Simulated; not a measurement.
**Worked energetics: wurtzite AlN(10-10)**

wurtzite AlN(10-10), 3 double layers, surface cell 9.3 x 10.0 Å, 1x1x1 k points. These are PBE-D3(BJ) (plane waves to 420 eV, PAW) values and carry that method's errors. The slab states were run without spin polarisation. Energies are electronic; tops by NEB or saddle search, between relaxed ends that need not be the lowest states, on an unconverged cell and mesh. The saddle order is not shown.

The reaction: CH3OH dissociates at its O-H bond, O on Al and H on N (to an N site 3.2 Å from that Al).

Total energies of the cell in eV (only differences have meaning):

| state | energy (eV) |
|---|---|
| start | -34144.908 |
| top of the barrier | -34144.655 |
| end | -34146.063 |

**Question.** Work out the barrier, the reaction energy, the back barrier, the rate at 773 K and the temperature at which it reaches one per second, for an assumed prefactor of 1e13 per second.

**Answer.** Barrier = -34144.655 - (-34144.908) = 0.25 eV. Reaction energy = -34146.063 - (-34144.908) = -1.16 eV. Back barrier = -34144.655 - (-34146.063) = 1.41 eV.
With an assumed prefactor of 1e13 per second, the rate at 773 K (kT = 0.0666 eV) is 1e13 x exp(-0.25 / 0.0666) = about 10^11.4 per second, and it reaches one per second at T = 0.25 / (8.617e-5 x ln 1e13) = about 100 K. This rate is for a molecule that stays adsorbed, which desorption can pre-empt. At the top the O-H bond is still intact (0.97 Å) and the H is 3.6 Å from the N it ends on, so this barrier belongs to the reorientation of the adsorbed molecule; the hydrogen transfer comes later, on the way down. Zero-point energy and tunnelling are left out.
